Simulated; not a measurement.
A computed series for SiS2: pressure series

Consider SiS2 (space group Ibam, No. 72; made of chains).

```xyz
6
Lattice="-3.1829 5.5635 2.7964 3.1829 -5.5635 2.7964 3.1829 5.5635 -2.7964" Properties=species:S:1:pos:R:3 pbc="T T T"
S      2.0274     4.4107     2.7964
S      1.1555    -1.1528     2.7964
S      2.0274     6.7162     0.0000
S      1.1555     1.1528     0.0000
Si     0.0000     0.0000     4.1945
Si     0.0000     0.0000     1.3982
```

Cell and atoms are relaxed at each pressure.

Calculations: unnamed code, PBE, PAW, cutoff 420 eV, no spin-orbit coupling.

Candidates:
(a) pressure 4.2 GPa
(b) pressure 9 GPa
(c) pressure 30 GPa
(d) pressure 18 GPa

Base values:

| Property | Value |
|---|---|
| Band gap | 3.10 eV |

Problem. Order them by band gap, highest first.

Solution. (a) pressure 4.2 GPa (2.36 eV), (b) pressure 9 GPa (2.14 eV), (d) pressure 18 GPa (1.65 eV), (c) pressure 30 GPa (0.68 eV)

At all four pressures the axis ratio c/a lies over 15 % from the base's, so the cell is far from its starting form. Load acts through the strain it causes; cell and atoms are relaxed under it. Stability against distortions was not tested. Competing high-pressure phases were not computed. No dispersion term is included, though the crystal is made of layers, chains or molecules, so its spacings can come out too wide.
